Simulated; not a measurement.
Start of a relaxation of (HgS)12/(HgSe)3 zinc blende (111) superlattice on HgS (HgS held in this type, which need not be the stable form):

```xyz
30
Lattice="4.2368 0.0000 0.0000 -2.1184 3.6692 0.0000 0.0000 0.0000 52.6795" Properties=species:S:1:pos:R:3 pbc="T T T"
Hg     0.0000     0.0000     0.0000
S      0.0000     0.0000     2.5943
Hg     0.0000     2.4461     3.4591
S      0.0000     2.4461     6.0535
Hg     2.1184     1.2231     6.9183
S      2.1184     1.2231     9.5126
Hg     0.0000     0.0000    10.3774
S      0.0000     0.0000    12.9717
Hg     0.0000     2.4461    13.8365
S      0.0000     2.4461    16.4309
Hg     2.1184     1.2231    17.2956
S      2.1184     1.2231    19.8900
Hg     0.0000     0.0000    20.7548
S      0.0000     0.0000    23.3491
Hg     0.0000     2.4461    24.2139
S      0.0000     2.4461    26.8083
Hg     2.1184     1.2231    27.6730
S      2.1184     1.2231    30.2674
Hg     0.0000     0.0000    31.1322
S      0.0000     0.0000    33.7265
Hg     0.0000     2.4461    34.5913
S      0.0000     2.4461    37.1857
Hg     2.1184     1.2231    38.0504
S      2.1184     1.2231    40.6448
Hg     0.0000     0.0000    41.5096
Se     0.0000     0.0000    44.3021
Hg     0.0000     2.4461    45.2329
Se     0.0000     2.4461    48.0254
Hg     2.1184     1.2231    48.9562
Se     2.1184     1.2231    51.7487
```

These are PBE (plane waves to 420 eV, PAW) values and carry that method's errors. Scalar-relativistic, without spin–orbit coupling. Its k-point mesh 9×9×1, Fermi–Dirac width 0.01 eV.

Held fixed: cell quantities a, b, angles; free forces relaxed under 0.02 eV/Å.

Problem. What does it relax into, and how much energy is released?

Solution. The energy falls by 0.103 eV, and the end has space group P3m1, which the start had and the run cannot lower.

```xyz
30
Lattice="4.2368 0.0000 0.0000 -2.1184 3.6692 0.0000 0.0000 0.0000 52.7606" Properties=species:S:1:pos:R:3 pbc="T T T"
Hg     0.0000     0.0000     0.0571
S      0.0000     0.0000     2.6220
Hg     0.0000     2.4461     3.5054
S      0.0000     2.4461     6.0861
Hg     2.1184     1.2231     6.9650
S      2.1184     1.2231     9.5483
Hg     0.0000     0.0000    10.4235
S      0.0000     0.0000    13.0093
Hg     0.0000     2.4461    13.8822
S      0.0000     2.4461    16.4698
Hg     2.1184     1.2231    17.3408
S      2.1184     1.2231    19.9301
Hg     0.0000     0.0000    20.7995
S      0.0000     0.0000    23.3903
Hg     0.0000     2.4461    24.2581
S      0.0000     2.4461    26.8503
Hg     2.1184     1.2231    27.7165
S      2.1184     1.2231    30.3101
Hg     0.0000     0.0000    31.1748
S      0.0000     0.0000    33.7696
Hg     0.0000     2.4461    34.6332
S      0.0000     2.4461    37.2288
Hg     2.1184     1.2231    38.0919
S      2.1184     1.2231    40.6893
Hg     0.0000     0.0000    41.5533
Se     0.0000     0.0000    44.2572
Hg     0.0000     2.4461    45.3191
Se     0.0000     2.4461    47.9993
Hg     2.1184     1.2231    49.0689
Se     2.1184     1.2231    51.7435
```
